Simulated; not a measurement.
A periodic model of amorphous Si22Ba3O47: The frame is taken from the quench, at a set temperature of 300 K (mean kinetic temperature of the stretch 336 K), run with the CHGNet potential and a short-range wall. O atoms were pushed apart under 1.9 Å during the dynamics, to hinder bonds among them. The volume is set by the preparation, not predicted. It is a model cell: composition and starting density were chosen by hand, and all elements were melted together. The stretch lasted under a few ps.

```
Ba3O47Si22
1.0
   10.24565     0.00000     0.00000
    0.00000    10.24565     0.00000
    0.00000     0.00000    10.24565
Si Ba O
22 3 47
Direct
  0.79344   0.11559   0.18661
  0.09640   0.80915   0.62463
  0.10326   0.73098   0.31655
  0.45616   0.03102   0.60776
  0.32201   0.67178   0.13920
  0.00666   0.94083   0.11003
  0.38379   0.75260   0.68701
  0.07419   0.34916   0.78168
  0.68756   0.87433   0.27422
  0.18718   0.40933   0.05447
  0.62733   0.27088   0.68014
  0.53753   0.52613   0.62397
  0.81739   0.26560   0.43267
  0.09865   0.30037   0.50851
  0.62129   0.72098   0.81026
  0.29370   0.96179   0.08957
  0.01276   0.43582   0.28924
  0.18333   0.09384   0.65974
  0.42100   0.20512   0.08648
  0.63167   0.62220   0.09364
  0.66721   0.32138   0.98547
  0.44070   0.03433   0.31197
  0.85575   0.01964   0.79759
  0.92694   0.63454   0.92770
  0.81868   0.66059   0.50641
  0.14990   0.96960   0.03293
  0.93795   0.40351   0.82898
  0.73599   0.29503   0.56470
  0.75670   0.17839   0.32375
  0.33022   0.06313   0.71348
  0.29907   0.98655   0.25001
  0.93983   0.08028   0.17388
  0.60985   0.53907   0.48466
  0.71146   0.98249   0.15402
  0.01533   0.59721   0.30704
  0.76063   0.22102   0.06769
  0.09972   0.77472   0.46763
  0.63374   0.57698   0.74726
  0.70138   0.83931   0.74508
  0.69754   0.71879   0.21638
  0.10503   0.40456   0.63315
  0.96857   0.75324   0.69676
  0.47093   0.61344   0.12256
  0.46167   0.74109   0.82896
  0.92568   0.86874   0.00045
  0.08698   0.97030   0.64272
  0.20348   0.18185   0.53311
  0.67913   0.29200   0.82933
  0.22308   0.56590   0.06084
  0.66824   0.70359   0.96288
  0.03142   0.84961   0.24290
  0.48631   0.16889   0.23244
  0.38851   0.07087   0.01695
  0.76996   0.88807   0.40071
  0.29868   0.31142   0.11586
  0.50245   0.37139   0.66353
  0.04571   0.40105   0.13468
  0.45429   0.86979   0.60506
  0.69239   0.47272   0.06071
  0.86322   0.40577   0.34549
  0.33866   0.80707   0.05508
  0.53323   0.90431   0.30463
  0.13422   0.37496   0.37294
  0.25605   0.69602   0.28226
  0.96001   0.22460   0.49470
  0.58148   0.11763   0.65472
  0.09712   0.18480   0.76266
  0.42154   0.08214   0.46074
  0.51153   0.30474   0.00478
  0.18026   0.37883   0.89629
  0.40245   0.60983   0.62244
  0.22732   0.77853   0.70193
```

Calculation: PBE, scalar-relativistic without spin-orbit coupling (plane waves to 420 eV, PAW). Sampling: the zone centre alone; Fermi-Dirac width 0.02 eV; no spin polarisation.

What static pressure (without the ions' kinetic part) does the frame have on this sampling and cutoff?

0.01 GPa

Give the forces on the atoms.


| atom | Fx | Fy | Fz |
|---|---|---|---|
| Si1 | -2.70 | -0.23 | -2.11 |
| Si2 | -1.57 | 0.27 | 0.02 |
| Si3 | 0.46 | 0.03 | 0.96 |
| Si4 | -1.72 | -0.37 | 0.56 |
| Si5 | 1.40 | -0.55 | -1.82 |
| Si6 | 0.47 | 0.32 | 0.60 |
| Si7 | -0.15 | -0.14 | 1.13 |
| Si8 | -0.64 | -0.88 | 0.38 |
| Si9 | -0.70 | -1.02 | -0.61 |
| Si10 | 1.10 | -0.58 | -0.85 |
| Si11 | -1.89 | 0.58 | -0.72 |
| Si12 | 0.64 | -0.77 | -2.38 |
| Si13 | 1.90 | 2.91 | 0.97 |
| Si14 | 1.40 | -0.19 | 0.99 |
| Si15 | -0.58 | 2.23 | 0.86 |
| Si16 | 1.15 | -1.96 | 0.16 |
| Si17 | -0.17 | 1.15 | -0.69 |
| Si18 | 0.11 | 0.56 | 1.82 |
| Si19 | -0.37 | 3.18 | 2.27 |
| Si20 | -1.48 | 0.73 | 1.69 |
| Si21 | 0.20 | 1.57 | 1.47 |
| Si22 | 0.27 | -0.26 | 0.10 |
| Ba23 | 0.01 | -0.77 | -0.12 |
| Ba24 | 0.33 | -0.35 | -0.51 |
| Ba25 | -0.72 | 0.43 | -0.27 |
| O26 | -2.05 | 0.92 | 0.75 |
| O27 | -0.28 | -0.11 | -0.01 |
| O28 | -0.20 | -0.25 | 0.20 |
| O29 | -0.99 | -0.58 | 0.53 |
| O30 | 0.88 | -0.26 | -1.09 |
| O31 | 0.13 | 0.35 | -0.87 |
| O32 | 4.03 | -1.55 | -0.92 |
| O33 | -0.09 | 0.03 | 1.42 |
| O34 | 0.19 | 0.22 | 0.28 |
| O35 | -0.16 | -0.21 | -0.43 |
| O36 | -0.36 | 0.13 | -0.50 |
| O37 | 0.12 | -0.06 | 1.09 |
| O38 | 0.49 | -0.72 | -0.88 |
| O39 | -0.16 | -0.98 | 0.40 |
| O40 | -0.46 | -1.36 | -1.54 |
| O41 | 0.18 | -0.38 | -1.07 |
| O42 | 0.54 | -0.17 | -0.17 |
| O43 | 0.79 | -0.50 | 0.55 |
| O44 | -0.47 | 0.68 | -1.11 |
| O45 | -0.41 | 0.59 | -0.31 |
| O46 | -0.31 | -0.06 | -0.47 |
| O47 | -0.54 | 1.13 | -1.36 |
| O48 | 1.21 | -0.54 | -0.28 |
| O49 | 0.45 | 0.70 | 0.65 |
| O50 | 0.57 | -0.03 | 0.32 |
| O51 | 0.32 | 0.14 | -1.34 |
| O52 | -0.46 | -0.48 | -0.87 |
| O53 | -0.79 | -1.49 | -0.61 |
| O54 | 0.97 | -0.30 | 0.65 |
| O55 | -0.70 | -0.59 | -0.13 |
| O56 | 0.89 | -0.30 | -0.04 |
| O57 | -0.16 | -0.04 | 0.26 |
| O58 | 0.37 | 0.97 | -0.37 |
| O59 | 0.12 | -0.33 | -0.59 |
| O60 | 0.62 | -1.08 | 0.47 |
| O61 | -0.82 | 1.47 | 0.89 |
| O62 | -1.16 | 0.70 | -0.13 |
| O63 | -0.63 | 0.07 | 0.12 |
| O64 | -0.12 | 0.07 | -0.41 |
| O65 | -0.85 | -0.43 | -0.34 |
| O66 | 0.55 | -0.07 | 0.83 |
| O67 | -0.52 | 0.17 | 0.22 |
| O68 | 0.45 | -0.38 | 0.60 |
| O69 | 0.36 | -0.82 | 0.05 |
| O70 | 0.54 | 0.53 | 1.22 |
| O71 | -0.55 | 0.09 | -0.10 |
| O72 | 1.73 | -0.78 | 0.49 |
(forces in eV/Å)
